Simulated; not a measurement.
One base run on K₂S (Fm-3m, 3 atoms in the cell) and variants with one or two settings moved

```
K2S
1.0
    0.00000     3.65541     3.65541
    3.65541     0.00000     3.65541
    3.65541     3.65541     0.00000
K S
2 1
Direct
  0.75000   0.75000   0.75000
  0.25000   0.25000   0.25000
  0.00000   0.00000   0.00000
```

Base run A: HSE06, PAW files made with PBE run with an electronic-structure code, self-consistent single point.

Its settings: basis.ecutwfc = 30.9 Ry; kpoints.mp_grid.grid = 4 4 4; hamiltonian.xc = hse06; hamiltonian.pseudopotentials = {kind: paw} (the program's default PAW files); scf.occupations.method = fixed.

The starting cell comes from a database of computed structures (which also holds hypothetical and non-ambient phases and stackings), without a prior relaxation at this level. Its lattice was rescaled by a random factor within 2.5 % of one. The program's pressure includes its estimate of the finite-basis (Pulay) stress.

ΔF is the free energy per atom less that of run A. A dash stands where there is no value to compare (another energy zero or no entropy term, no result, no spin, no clean gap, or a mesh too coarse for one). Total energies depend on the potentials, the functional and any Hubbard or dispersion term, so they are compared only between runs that share all of them.

Runs:
- B: hamiltonian.xc: hse06 → pbe [PBE]
- C: hamiltonian.xc: hse06 → pbe0 [PBE0]
- D: scf.convergence.dr2_threshold: default (1e-07 eV) → 1e-05 eV
- E: scf.mixing.algorithm: default (the program chose MSR1) → broyden; scf.mixing.beta: default → 0.02
- F: scf.mixing.algorithm: default (the program chose MSR1) → anderson; scf.mixing.ndim: default → 2
- G: scf.eigensolver.kind: default (the program chose davidson) → davidson

```tsv
run	ΔF (meV/atom)	pressure (GPa)	gap on the mesh (eV)
A	0.00	0.99	3.420
B	–	1.29	2.479
C	–	0.95	4.120
D	0.00	0.98	3.420
E	0.00	0.99	3.420
F	0.00	0.99	3.420
G	0.00	0.99	3.420
```

Run C against A: The pressure moves little (0.99 to 0.95 GPa) and the gap on the mesh goes from 3.420 to 4.120 eV.

Run B against A: The pressure goes from 0.99 to 1.29 GPa and the gap on the mesh goes from 3.420 to 2.479 eV.

Run D against A: The free energy stays essentially unchanged (within 1 meV/atom), the pressure hardly changes (0.99 to 0.98 GPa) and the gap on the mesh stays at 3.420 eV.

Keys are those of the program.
